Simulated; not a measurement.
The parent structure is Pd in the fcc (Cu type) structure (space group Fm-3m, No. 225; relaxed with 0.1 eV smearing).

```xyz
1
Lattice="0.0000 1.9727 1.9727 1.9727 0.0000 1.9727 1.9727 1.9727 0.0000" Properties=species:S:1:pos:R:3 pbc="T T T"
Pd     0.0000     0.0000     0.0000
```

Cartesian axes are those of the cell as printed.

Computed with PBE/PAW, no spin-orbit coupling.

Strains are applied to the cell and any free atomic positions relax.

One change was made to it. Results:

The energy goes up by 8.2 meV/atom; the pressure (mean of the normal stresses, compression positive) goes from zero to -4.5 GPa.

**Question.** Which change produced these results?
A. uniaxial strain ε_zz = +1.50 %
B. uniaxial strain ε_zz = +3.00 %
C. uniaxial strain ε_zz = +2.00 %
D. uniaxial strain ε_zz = −1.00 %
E. uniaxial strain ε_zz = −3.00 %

**Answer.** B, uniaxial strain ε_zz = +3.00 %. For comparison, the pressure in the other runs: uniaxial strain ε_zz = −1.00 % gives 1.7 GPa; uniaxial strain ε_zz = +1.50 % gives -2.4 GPa; uniaxial strain ε_zz = −3.00 % gives 5.6 GPa; uniaxial strain ε_zz = +2.00 % gives -3.1 GPa.

No phonon test of stability was made. The final runs are not spin-polarised. Pd lies near a magnetic instability that expansion can trigger; it was not tested.
